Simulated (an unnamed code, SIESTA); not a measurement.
# One structure in several programs: TlCuO₂ (P6_3/mmc, 8 atoms in the cell)

Self-consistent single point.

```
TlCuO2
1.0
    3.53703     0.00000     0.00000
   -1.76852     3.06316     0.00000
    0.00000     0.00000    11.77167
Tl Cu O
2 2 4
Direct
  0.00000   0.00000   0.50000
  0.00000   0.00000   0.00000
  0.33333   0.66667   0.25000
  0.66667   0.33333   0.75000
  0.33333   0.66667   0.40433
  0.66667   0.33333   0.59567
  0.66667   0.33333   0.90433
  0.33333   0.66667   0.09567
```

Shared settings, as the unnamed code writes them: kpoints.mp_grid.grid = 9 9 3; magnetization.spin_orbit = true; scf.occupations.method = gaussian; scf.occupations.width = 0.05 eV. Potentials and cutoffs stand in the table.

```csv
code,model,pressure (GPa),largest force (eV/Å),cutoff
SIESTA,"GGA PBEsol with spin-orbit coupling, numerical atomic orbitals DZP, PseudoDojo PBEsol fully relativistic norm-conserving potentials (rewritten from UPF to PSML)",–,0.270,grid 300 Ry
unnamed code,"PBEsol with spin-orbit coupling, PAW files made with PBE",-4.78,0.112,default
```

A dash marks a value that a program does not give, or that is left out as unsure. The unnamed code's pressure is given without the Pulay correction for the finite cutoff; with it, the pressure is -4.50 GPa.

No clean gap comes from SIESTA and the unnamed code: levels at the Fermi energy touch, overlap or are partly filled at this smearing.

The largest forces differ by 0.158 eV/Å in size, but they point in opposite directions: on the O atom at z = 0.40433, the force along c is +0.270 eV/Å in SIESTA and -0.112 eV/Å in the unnamed code.

SIESTA uses small atom-centred bases, whose incompleteness enters pressures, forces and empty levels differently from a plane-wave cutoff.

The starting cell comes from a database of computed structures (which also holds hypothetical and non-ambient phases and stackings), without a prior relaxation at this level.

Keys are those of the unnamed code.
